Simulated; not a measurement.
Base system: Mg in the hcp (Mg type) structure (space group P6_3/mmc, No. 194; a = 3.175 Å, c = 5.185 Å).

Structures relaxed with the program, r2SCAN, PAW, cutoff 500 eV, scalar-relativistic without spin-orbit coupling, earlier PAW set.

Base:

Simulated powder pattern, Cu Kα, λ = 1.54184 Å (kinematic, ideal powder, no thermal factors, no anomalous dispersion; the 14 strongest lines at most, above 2 %, up to 2θ = 90°):

| 2θ (°) | I/Imax (%) | hkl |
|---|---|---|
| 32.57 | 24 | (100) |
| 34.60 | 27 | (002) |
| 37.01 | 100 | (101) |
| 48.25 | 15 | (102) |
| 58.12 | 17 | (110) |
| 63.59 | 19 | (103) |
| 68.23 | 2.5 | (200) |
| 69.43 | 19 | (112) |
| 70.93 | 13 | (201) |
| 72.99 | 2.7 | (004) |
| 78.81 | 3.2 | (202) |
| 82.22 | 2.8 | (104) |

After one change:

Simulated powder pattern, Cu Kα, λ = 1.54184 Å (kinematic, ideal powder, no thermal factors, no anomalous dispersion; the 14 strongest lines at most, above 2 %, up to 2θ = 90°):

```tsv
2θ (°)	I/Imax (%)
33.40	24
35.55	27
37.98	100
49.58	15
59.71	17
65.46	19
70.17	2.6
71.46	20
72.99	14
75.26	2.8
81.21	3.3
84.88	2.9
```

Problem. Name the change that was made.
(A) Mg → Zr
(B) Mg → Na
(C) Mg → Li

Solution. C, Mg → Li. Its volume per atom is 20.98 Å³ against 22.63 Å³, and its space group is P6_3/mmc (No. 194).

Whether these cells are dynamically stable was not tested. All final runs are without spin polarisation. This is not the structure that Li has at room temperature and ambient pressure. This is not the structure that Na has at room temperature and ambient pressure.
